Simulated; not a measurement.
Functionals compared on a constructed model of the (0001) surface of hcp Ru, a pseudomorphic layer of Ge in the host's stacking (bottom of the slab: a bare face, its two planes held), in the program (plane waves, PAW). The structure was relaxed with PBE; the other rows are single points on it. Cutoff 420 eV.

Slab: 7 atoms, 13.0 Å thick at the start with caps and adatoms (thin: gaps and levels are the slab's own); k 16x16x1, smearing 0.1 eV, dipole-corrected; 2 atoms held, the rest relaxed; start symmetry kept, larger cells not searched; no spin, no spin-orbit, no U. In PBE it is, or lies within 0.01 eV a 1x1 cell of, the lowest of the 2 structures of its composition computed so far; subsurface sites and larger cells were not tried. These notes are the PBE run's.

```csv
functional,work function of the top face (eV),rough cost of the single point
PBE,4.56,–
RPBE,4.46,around 16 core-seconds (rough)
```

The program is a code for electronic structure.
